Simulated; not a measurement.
Consider this model of amorphous silicon (Si$_{99}$).

```
CELL_PARAMETERS angstrom
     12.66813     0.19462    -0.04003
      0.19462    12.43332     0.10408
     -0.04003     0.10408    12.66295
ATOMIC_POSITIONS crystal
  Si 0.38619 0.78019 0.85273
  Si 0.05026 0.29440 0.83404
  Si 0.47246 0.28728 0.78716
  Si 0.16638 0.85089 0.10647
  Si 0.82858 0.79643 0.53795
  Si 0.00149 0.05041 0.03146
  Si 0.53979 0.45836 0.04518
  Si 0.89838 0.81710 0.70492
  Si 0.85158 0.48882 0.14566
  Si 0.60078 0.99768 0.90515
  Si 0.58736 0.98885 0.10258
  Si 0.32581 0.57374 0.65432
  Si 0.02940 0.04087 0.27925
  Si 0.11734 0.85386 0.84489
  Si 0.87997 0.93387 0.27430
  Si 0.28312 0.08535 0.92414
  Si 0.15344 0.57772 0.93551
  Si 0.18387 0.45875 0.07772
  Si 0.74830 0.39859 0.85415
  Si 0.02159 0.72049 0.93658
  Si 0.18813 0.22891 0.62117
  Si 0.36694 0.44158 0.12656
  Si 0.44126 0.06180 0.38397
  Si 0.75788 0.90478 0.13542
  Si 0.93577 0.79623 0.38891
  Si 0.23552 0.15604 0.09201
  Si 0.70336 0.93443 0.48967
  Si 0.59947 0.51820 0.87381
  Si 0.83925 0.65874 0.31368
  Si 0.81003 0.18830 0.48792
  Si 0.59379 0.38104 0.45505
  Si 0.58834 0.82855 0.37085
  Si 0.69457 0.52511 0.24897
  Si 0.10770 0.31588 0.31249
  Si 0.66072 0.26353 0.75291
  Si 0.66522 0.71681 0.52114
  Si 0.40503 0.81041 0.40345
  Si 0.46055 0.13653 0.90857
  Si 0.68782 0.75142 0.22889
  Si 0.35265 0.93657 0.27280
  Si 0.34392 0.61256 0.92929
  Si 0.21606 0.72060 0.23711
  Si 0.06805 0.48242 0.80130
  Si 0.80831 0.10167 0.05033
  Si 0.68534 0.67893 0.92432
  Si 0.42771 0.05289 0.57184
  Si 0.19264 0.00768 0.20041
  Si 0.66253 0.34108 0.28697
  Si 0.11859 0.74826 0.39946
  Si 0.71718 0.31875 0.58326
  Si 0.17728 0.47671 0.37431
  Si 0.57138 0.81537 0.85659
  Si 0.42688 0.48753 0.80348
  Si 0.08418 0.78423 0.67945
  Si 0.86865 0.42749 0.59962
  Si 0.33165 0.50086 0.48091
  Si 0.87976 0.00774 0.73123
  Si 0.94808 0.41847 0.29833
  Si 0.59575 0.01074 0.29967
  Si 0.37101 0.60748 0.22283
  Si 0.76036 0.06088 0.36371
  Si 0.37242 0.25297 0.17452
  Si 0.02545 0.02208 0.84629
  Si 0.15736 0.14219 0.79118
  Si 0.94879 0.11573 0.58815
  Si 0.44302 0.69869 0.08064
  Si 0.83343 0.28233 0.33064
  Si 0.98274 0.81632 0.09333
  Si 0.12048 0.56717 0.21312
  Si 0.96389 0.24727 0.00346
  Si 0.15029 0.87784 0.52719
  Si 0.07695 0.58353 0.48687
  Si 0.56939 0.79381 0.66802
  Si 0.86010 0.91692 0.97649
  Si 0.69930 0.07086 0.76410
  Si 0.27389 0.89517 0.95307
  Si 0.34900 0.22100 0.35609
  Si 0.95364 0.64139 0.16755
  Si 0.80186 0.34814 0.02859
  Si 0.61101 0.56821 0.41764
  Si 0.61928 0.62947 0.09545
  Si 0.42724 0.89070 0.10368
  Si 0.88060 0.50827 0.77115
  Si 0.33259 0.89084 0.55640
  Si 0.90709 0.52805 0.44277
  Si 0.13583 0.59524 0.66343
  Si 0.00357 0.28782 0.65177
  Si 0.10773 0.29165 0.12110
  Si 0.06748 0.03953 0.46294
  Si 0.63761 0.30466 0.10691
  Si 0.59413 0.98350 0.63189
  Si 0.41969 0.33419 0.48295
  Si 0.43472 0.62291 0.39158
  Si 0.51710 0.16979 0.08436
  Si 0.85835 0.68756 0.84021
  Si 0.17993 0.18498 0.43608
  Si 0.88109 0.14124 0.22002
  Si 0.38729 0.75324 0.67046
  Si 0.37751 0.23317 0.63440
```

Level of theory: PBE, scalar-relativistic without spin-orbit coupling (plane waves to 420 eV, PAW). Neutral PBE cell, which sets geometry, pressure and energy: sampling: a 2×2×2 Γ-centred mesh; Fermi-Dirac width 0.05 eV; no spin polarisation.

The cell was melted and quenched by ab initio molecular dynamics and then relaxed. The hot cell started wider than the set density and was brought back towards it in steps. It is a model cell: composition and starting density were chosen by hand, and all elements were melted together. No dispersion term was used. Its density started from a set value of 2.30 and ended at 2.32 g/cm³. The quench (nominally 140 K/ps over its main leg) was far faster than any real one, so the model tends to hold more defects than a real film. A cell of this size samples the disorder only roughly. Volume and shape were free in the relaxation.

Task: Give the pressure, the energy against reference phases and the spacing of the highest filled and lowest empty levels.

Result: 
The pressure on a 2×2×2 Γ-centred mesh is 0.04 GPa and the largest force and stress component on that mesh (the relaxation ran on one k-point at (1/4, 1/4, 1/4)) is 0.17 eV/Å and 0.1 GPa. The energy relative to silicon (lowest mix at this level among the phases computed, not always the ambient ones) is 0.264 eV/atom and the gap on a 2×2×2 Γ-centred mesh (PBE) comes out as within the smearing (under twice its width).

Task: At PBE and the zone centre, how localised are the states just below and above the Fermi level (participation number: the atoms over which a state spreads)?

Result: The highest filled state is spread over 37.0 atoms' worth, largest on Si82, with weights by element (charge in smoothed Voronoi cells) Si 1.00. The lowest empty state is spread over 47.2 atoms' worth, largest on Si7, with weights by element (charge in smoothed Voronoi cells) Si 1.00.

The spacing is small but not closed: 0.06 eV on the 2×2×2 mesh and 0.21 eV at the zone centre alone. Partial filling of the levels near the Fermi energy comes from the smearing, and doesn't show the material to be a metal.

Bonds are counted up to Si-Si 2.68 Å.

A PBE run started with 1 μB on atoms that lack a bond or may hold spare charge lost its moments; other starts weren't tried.
